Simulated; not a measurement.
Structure of amorphous gallium oxide (Ga20O30) (periodic cell):

```xyz
50
Lattice="8.7383 0.0000 0.0000 0.0000 8.7383 0.0000 0.0000 0.0000 8.7383" Properties=species:S:1:pos:R:3 pbc="T T T"
Ga     7.0537     4.9535     6.2168
Ga     1.4376     6.2916     8.2116
Ga     0.1171     6.9159     2.0142
Ga     4.3518     7.0087     0.9749
Ga     6.0515     6.0983     3.4488
Ga     0.9164     3.5447     5.1033
Ga     5.5608     2.1608     7.4094
Ga     3.5384     8.2189     3.9388
Ga     2.5711     5.3594     3.0943
Ga     6.7760     8.4094     5.4605
Ga     2.2661     0.4675     0.9475
Ga     0.5083     6.9633     5.0968
Ga     3.8415     2.5144     4.7238
Ga     6.7300     7.4584     8.2447
Ga     1.5366     0.5965     6.3737
Ga     5.3758     1.2424     1.7700
Ga     0.1391     1.7027     2.3096
Ga     1.8542     2.9303     8.1680
Ga     6.7599     3.2969     3.3107
Ga     5.9695     4.2828     0.4307
O      1.2463     5.4584     1.8695
O      5.3894     5.9580     8.5576
O      1.5109     2.3272     1.2170
O      1.4157     7.4610     6.7112
O      2.5495     3.8112     4.1748
O      6.8555     3.7034     7.5777
O      0.8839     2.4056     6.5471
O      4.2777     6.0319     2.5975
O      8.5856     0.0471     5.1641
O      2.6723     7.3886     0.3965
O      7.8208     6.8153     3.5434
O      2.1352     4.6695     7.8461
O      0.7855     8.7008     2.0743
O      8.5209     2.7832     3.8320
O      6.6487     4.7358     2.0807
O      2.8345     0.8847     4.9419
O      4.3467     2.9671     6.3751
O      2.5750     1.1431     7.9464
O      8.3953     6.8390     0.1849
O      2.1982     6.9009     4.1347
O      6.2963     0.4865     7.0962
O      5.8164     8.2460     0.9823
O      5.2145     2.1874     3.5102
O      7.1339     1.9683     1.8291
O      6.9577     6.7934     6.4885
O      3.7036     0.3126     2.2170
O      5.3771     7.7978     4.3174
O      6.1352     4.6173     4.6419
O      0.1246     5.1340     5.6134
O      4.9709     2.6073     0.4362
```

All values below come from PBE, scalar-relativistic without spin-orbit coupling (plane waves to 420 eV, PAW).

The cell was made by melting and quenching with the CHGNet potential and then relaxed with DFT. O atoms were pushed apart under 1.9 Å during the dynamics, to hinder bonds among them. The hot cell started wider than the set density and was brought back towards it in steps. It is the lowest in DFT energy of 2 quenches. It is a model cell: composition and starting density were chosen by hand, and all elements were melted together. No dispersion term was used. Its density started from a set value of 4.67 and ended at 4.66 g/cm³. The simulated quench (nominally 88 K/ps over its main leg) is rapid and tends to freeze in more defects than a deposited or slowly cooled glass has. One small periodic cell is one sample of the glass; other quenches scatter about these values. The volume was free in the relaxation, at fixed shape. Stress components on the final sampling reach 2.2 GPa.

Neighbours within Ga-Ga 2.68 Å, Ga-O 2.28 Å, O-O 1.58 Å count as bonded. Two cations that share two anions don't count as bonded, nor two that share one unless they lie closer than Ga-Ga 2.61 Å.

Task: Give the coordination numbers, mean bond lengths and angles.

Result: 
- Mean coordination of Ga by anions = 4.35 (13 with 4, 7 with 5)
- Mean coordination of O = 2.90 (3 with 2, 27 with 3)
- Mean Ga-O bond = 1.915 Å (spread 0.069 Å, 87 counted)
- Bond angle at Ga = mean 107.9°, spread 20.1°
- Bond angle at O = mean 116.4°, spread 15.3°

Task: Which atoms depart from the most common coordination of their element?

Result: Ga5 has 5 (O48 1.90 Å, O31 1.91 Å, O28 1.97 Å, O35 2.02 Å, O47 2.02 Å); Ga11 has 5 (O38 1.89 Å, O46 1.92 Å, O33 1.93 Å, O30 1.94 Å, O23 2.03 Å); Ga12 has 5 (O24 1.92 Å, O49 1.94 Å, O29 1.94 Å, O40 1.95 Å, O31 2.11 Å); Ga14 has 5 (O45 1.89 Å, O39 1.90 Å, O42 1.91 Å, O22 2.04 Å, O41 2.15 Å); Ga15 has 5 (O24 1.91 Å, O27 1.93 Å, O36 1.95 Å, O38 1.96 Å, O29 2.15 Å); Ga16 has 5 (O44 1.90 Å, O50 1.95 Å, O42 1.96 Å, O46 1.96 Å, O43 1.99 Å); Ga19 has 5 (O35 1.90 Å, O34 1.91 Å, O43 1.91 Å, O48 1.98 Å, O44 2.02 Å); O21 has 2 (Ga9 1.81 Å, Ga3 1.85 Å); O32 has 2 (Ga18 1.79 Å, Ga2 1.80 Å); O37 has 2 (Ga13 1.79 Å, Ga7 1.79 Å).

Task: List the pairs of like atoms that count as bonded by the rules above.

Result: There are none by these rules.
